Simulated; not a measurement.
The parent structure is Al2CdS4 (space group I-4, No. 82).

```yaml
crystal:
  lattice:
    - [-2.76063, 2.76063, 5.07689]
    - [2.76063, -2.76063, 5.07689]
    - [2.76063, 2.76063, -5.07689]
  atoms:
    - { symbol: Al, position: [0.50000, 0.50000, 0.00000] }
    - { symbol: Al, position: [0.25000, 0.75000, 0.50000] }
    - { symbol: Cd, position: [0.00000, 0.00000, 0.00000] }
    - { symbol: S, position: [0.40417, 0.86393, 0.99603] }
    - { symbol: S, position: [0.86790, 0.40814, 0.00397] }
    - { symbol: S, position: [0.13607, 0.13210, 0.54024] }
    - { symbol: S, position: [0.59186, 0.59583, 0.45976] }
```

Cartesian axes are those of the cell as printed.

Calculations: DFT with PBEsol, PAW potentials and a 420 eV plane-wave cutoff, without spin-orbit coupling.

For the base:

The pressure is 0.00 GPa, the band gap comes out as 2.82 eV and the gap character comes out as indirect, k = (0.222, -0.222, 1/3) in the run's primitive reciprocal basis → Γ.

The change: uniaxial strain ε_zz = +1.50 %, all other strain components held at zero; the atoms relax in the strained cell.

Problem. What does the calculation give for the pressure, band gap and gap character after the change?

Solution. The pressure (mean of the normal stresses, compression positive) goes from zero to -0.61 GPa; the band gap decreases by 0.04 eV, from 2.82 eV to 2.78 eV; the gap character goes from indirect, k = (0.222, -0.222, 1/3) in the run's primitive reciprocal basis → Γ to indirect, X → Γ.

Whether these cells are dynamically stable was not tested.
